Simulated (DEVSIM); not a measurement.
System: abrupt In0.49Ga0.51P p-n junction, at 300 K.

Layer 1 from the left is In0.49Ga0.51P, thickness (μm) 15.0, Na (cm⁻³) 1.8e17, τn (s) 4.4e-9, τp (s) 4.4e-9. Layer 2 from the left is In0.49Ga0.51P, thickness (μm) 0.380, Nd (cm⁻³) 1.8e16, τn (s) 4.4e-9, τp (s) 4.4e-9.

Left contact: ohmic. Right contact: ohmic. Voltage is applied to the left contact. Recombination: SRH at mid-gap, Auger. Mobility is constant in doping.

The device is made up for the run: typed textbook-type constants, with dimensions and the other settings drawn at random. Values at 300 K.

In0.49Ga0.51P: gap (eV) 1.89, affinity (eV) 4, permittivity 11.8, Nc (cm⁻³) 9e17, Nv (cm⁻³) 1.3e19, μn (cm²/Vs) 1500, μp (cm²/Vs) 80, Cn (cm⁶/s) 3e-30, Cp (cm⁶/s) 3e-30.

DEVSIM, 1D drift-diffusion, Boltzmann statistics, complete ionisation; no tunnelling, impact ionisation, image-force lowering or self-heating.

### Question
What does the simulation give for the dark forward voltage at 1 A/cm², the largest field in the device at zero bias, the potential step across the device at zero bias, the dark forward voltage at 100 A/cm²?

### Answer
dark forward voltage at 1 A/cm² 1.475 V; largest field in the device at zero bias 90000 V/cm; potential step across the device at zero bias 1.678 V; dark forward voltage at 100 A/cm² 1.665 V.
